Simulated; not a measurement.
Take InAs in the zinc blende structure (space group F-43m, No. 216; a = 6.186 Å) as the base. Axes: x, y, z lie along the cube axes.

Method: DFT with PBE, PAW potentials and a 420 eV plane-wave cutoff, without spin-orbit coupling.

Before the change:

| Item | Value |
|---|---|
| Band gap | zero |

Now apply this change: a free-standing slab of 3 layers (6 atoms, 2 a layer) is cut normal to [110], with 15 Å of vacuum and the in-plane cell held at bulk.

Task: Estimate the effect on the valence-band top at Γ, band gap, excess energy per area of both faces, gap character and change of the spacing d12 from its bulk value of 2.187 Å.

Result: The valence-band top at Γ (three highest levels, from the VBM) comes out as 0.00, -0.62, -0.71 eV; the band gap becomes 0.55 eV (base: zero); the excess energy per area of both faces (slab less bulk energy over the cell's area: twice a surface energy) is 0.96 J/m² (uncertain by up to 0.04 J/m²); the gap character comes out as indirect, Γ → X; the change of the spacing d12 from its bulk value of 2.187 Å comes out as -3.2 %.

Slab and bulk use different k-meshes, which limits the precision of the excess energy. No phonon test of stability was made. The final runs are not spin-polarised. A zero or small gap of InAs can be the functional's error rather than a property of the material. Labels are those of the standard path for the cell's own space group.
